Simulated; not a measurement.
## How far PBE-D3(BJ) and r2SCAN+rVV10 part for Bi, uniaxial strain ε_xx = −3.93 %

Start from Bi (space group R-3m, No. 166; a = 4.533 Å, c = 11.653 Å (hexagonal axes); relaxed with 0.1 eV smearing). Axes: x lies along a and z along c of the hexagonal cell.

(Cell as relaxed with PBE-D3(BJ).)

Levels (PAW, earlier PAW set): PBE-D3(BJ) (420 eV, without spin-orbit coupling); r2SCAN+rVV10 (500 eV, no spin-orbit coupling).

Each level relaxes its own structure.

```json
[
 {"base": "volume per atom", "PBE-D3(BJ)": "34.56 Å³", "r2SCAN+rVV10": "35.53 Å³"},
 {"base": "lattice parameter a", "PBE-D3(BJ)": "4.533 Å", "r2SCAN+rVV10": "4.520 Å"},
 {"base": "band gap", "PBE-D3(BJ)": "zero", "r2SCAN+rVV10": "zero"}
]
```

One thing is altered: the cell is compressed by 3.93 % along x with no lateral relaxation, atoms relaxed at fixed cell.

| quantity | PBE-D3(BJ) | r2SCAN+rVV10 |
|---|---|---|
| stress (xx, yy, zz, yz, xz, xy; compression positive) | (2.9, 1.3, 1.3, -0.5, 0.0, 0.0) GPa | ___ |
| energy relative to the base (free energy F) | +12 meV/atom | ___ |
| largest internal atomic displacement | 0.045 Å | ___ |

Q: Given the PBE-D3(BJ) results, estimate those of r2SCAN+rVV10.

A: 
- stress (xx, yy, zz, yz, xz, xy; compression positive), r2SCAN+rVV10: (3.2, 1.2, 1.1, -0.5, 0.0, 0.0) GPa
- energy relative to the base (free energy F), r2SCAN+rVV10: +14 meV/atom
- largest internal atomic displacement, r2SCAN+rVV10: 0.030 Å

PBE-D3(BJ)'s energy relative to the base lies 1.3 meV/atom below r2SCAN+rVV10's; PBE-D3(BJ)'s largest internal atomic displacement lies 0.0144 Å above r2SCAN+rVV10's. Neither level is exact; r2SCAN+rVV10 is the comparison here, not a measurement.

Spin-orbit coupling, missing from the scalar runs, can matter with Bi. Whether these cells are dynamically stable was not tested.
